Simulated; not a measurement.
# BaMg2P2 (P-3m1, No. 164, 5 atoms in the cell; start mp-8278)

Method: G0W0@PBEsol (plane waves, hard PAW, contour deformation, complete-basis limit).

Settings: largest k mesh 9×9×4 (not extrapolated in the mesh).

Cell (relaxed with PBEsol):

```xyz
5
Lattice="4.3443 0.0000 0.0000 -2.1721 3.7623 0.0000 0.0000 0.0000 7.4983" Properties=species:S:1:pos:R:3 pbc="T T T"
Ba     0.0000     0.0000     0.0000
Mg     2.1721     1.2541     2.8198
Mg     0.0000     2.5082     4.6785
P      2.1721     1.2541     5.4471
P      0.0000     2.5082     2.0512
```

```
Quantity    Value
--------  -------
band gap  1.96 eV
```

Note: the gap holds a correction of +0.20 eV to the complete basis; the gap is lowered by 0.04 eV for band edges off the mesh, as the parent functional finds them.

Spin–orbit coupling is not included.

The computed numbers hold no vibrational or temperature effects.

A start named mp-… is a Materials Project structure, which need not be a measured phase.

The program is a code for electronic structure.
